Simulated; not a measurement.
# PBE against PBEsol: AlAs, strain tensor (xx, yy, zz, yz, xz, xy) = (−0.54, −0.51, +1.19, +0.15, +0.10, −0.54) %

The parent structure is AlAs in the zinc blende structure (space group F-43m, No. 216; a = 5.728 Å). Axes: x, y, z lie along the cube axes.

(Cell as relaxed with PBE.)

Levels (PAW, earlier PAW set): PBE (420 eV, without spin-orbit coupling); PBEsol (420 eV, spin-orbit coupling left out).

Each level relaxes its own structure.

| base | PBE | PBEsol |
|---|---|---|
| volume per atom | 23.49 Å³ | 22.84 Å³ |
| lattice parameter a | 10.825 bohr | 10.723 bohr |
| band gap | 1.50 eV | 1.34 eV |

Perturbation: strain tensor (xx, yy, zz, yz, xz, xy) = (−0.54, −0.51, +1.19, +0.15, +0.10, −0.54) %; the atoms relax in the strained cell.

```json
[
 {"quantity": "stress (xx, yy, zz, yz, xz, xy; compression positive)", "PBE": "(0.24, 0.23, -0.74, -0.15, -0.10, 0.56) GPa", "PBEsol": "(0.23, 0.22, -0.73, -0.15, -0.10, 0.57) GPa"},
 {"quantity": "valley order (the lowest conduction-band minima on the path, energy above the VBM, named in the base's zone)", "PBE": "X along [100] 1.40 eV; X along [010] 1.41 eV; X along [001] 1.48 eV; Γ 1.69 eV", "PBEsol": "X along [100] 1.24 eV; X along [010] 1.24 eV; X along [001] 1.32 eV; Γ 1.82 eV"}
]
```

Both order the valleys alike. Neither level is exact; PBEsol is the comparison here, not a measurement.

Whether these cells are dynamically stable was not tested.
